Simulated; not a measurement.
Consider a 20-atom cell of (K,Li)NbO3 started in the perovskite structure, site fractions K 0.500, Li 0.500, short-range order -0.33 among the nearest mixed sites of the first mixed sublattice (0 is random, a negative value favours unlike neighbours), space group Amm2 at the end, an ordered arrangement that its symmetry holds, its cell sheared by up to 5° against the end member's. Its start:

```
CELL_PARAMETERS angstrom
      4.22583     3.99681     0.00481
     -4.22286     3.99280    -0.00471
      0.00871     0.00013     7.96904
ATOMIC_POSITIONS crystal
  K  0.00667 0.99324 0.99911
  K  0.00661 0.99339 0.49911
  Li 0.62391 0.37431 0.99988
  Li 0.62553 0.37637 0.49950
  Nb 0.50582 0.98726 0.24928
  Nb 0.50565 0.98735 0.74927
  Nb 0.01301 0.49442 0.24910
  Nb 0.01265 0.49433 0.74925
  O  0.48892 0.04250 0.99887
  O  0.49054 0.04246 0.49885
  O  0.95797 0.51008 0.99881
  O  0.95759 0.51117 0.49877
  O  0.22834 0.77186 0.24854
  O  0.22873 0.77174 0.74812
  O  0.71772 0.28251 0.24862
  O  0.71729 0.28325 0.74875
  O  0.21996 0.26859 0.24898
  O  0.21939 0.26825 0.74842
  O  0.73187 0.78058 0.24834
  O  0.73239 0.78137 0.74937
```

Calculation: PBE (plane waves to 420 eV, PAW). Spin–orbit coupling is left out; the runs are not spin-polarised; PBE gaps are too small against experiment. Its k-point mesh 4×4×3, Fermi–Dirac width 0.01 eV.

Q: Predict the alloy's volume, bond lengths and gap.

A: The volume per atom comes out as 13.39 Å³ and the K–O bonds (within 1.22 times the sum of covalent radii) is 2.888 Å on average, from 2.730 to 3.135 (24). The Nb–O bonds (within 1.22 times the sum of covalent radii) is 2.053 Å on average, from 1.795 to 2.510 (24) and the K–Nb bonds (within 1.22 times the sum of covalent radii) is 3.524 Å on average, from 3.504 to 3.543 (16). The Li–O bonds (within 1.22 times the sum of covalent radii) is 2.060 Å on average, from 2.011 to 2.108 (8). The check of the structure type is not passed: over a tenth of the atoms count other neighbours than the ideal type within 1.2 times their shortest bond (scaled by covalent radii), so no mixing enthalpy is given and the PBE gap over the mesh and listed points off it is 1.99 eV.
